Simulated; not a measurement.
Start from Mg2Si (space group Fm-3m, No. 225; a = 6.325 Å). Axes: x, y, z lie along the cube axes.

Modification: uniaxial stress, 2 GPa tension along x; all other stress components relax to zero.

Levels (PAW, earlier PAW set): PBEsol (420 eV, spin-orbit coupling left out); r2SCAN (500 eV, without spin-orbit coupling).

The geometry is relaxed with PBEsol.

| Property | Value |
|---|---|
| PBEsol lowest conduction level above the VBM at special points | X 0.07 eV; M 0.16 eV; S 0.76 eV; S₀ 0.76 eV |
| PBEsol electron mass | 0.56 mₑ along k, 0.19 mₑ across (at X) |
| PBEsol smallest direct gap | 1.77 eV |
| PBEsol pressure | -0.67 GPa |

Question: How does going to r2SCAN change the lowest conduction level above the VBM at special points, electron mass, smallest direct gap and pressure?

Answer: The lowest conduction level above the VBM at special points becomes X 0.39 eV; M 0.49 eV; S 1.12 eV; S₀ 1.12 eV (PBEsol: X 0.07 eV; M 0.16 eV; S 0.76 eV; S₀ 0.76 eV); the electron mass becomes 0.55 mₑ along k, 0.20 mₑ across (at X) (PBEsol: 0.56 mₑ along k, 0.19 mₑ across (at X)); the smallest direct gap increases by 0.60 eV, from 1.77 eV to 2.37 eV; the pressure goes up by 0.37 GPa (-0.67 GPa → -0.30 GPa).

Single points use the geometry relaxed with PBEsol. Their cutoffs differ, which shifts pressures a little. Load acts through the strain it causes; cell and atoms are relaxed under it. Effective masses come from finite differences of ±0.01 Å⁻¹. Along k means along the line from Γ to the band edge. Stability under load was not tested beyond the relaxation. A zero or small gap of Mg2Si can be the functional's error rather than a property of the material. Labels are those of the standard path for the cell's own space group.
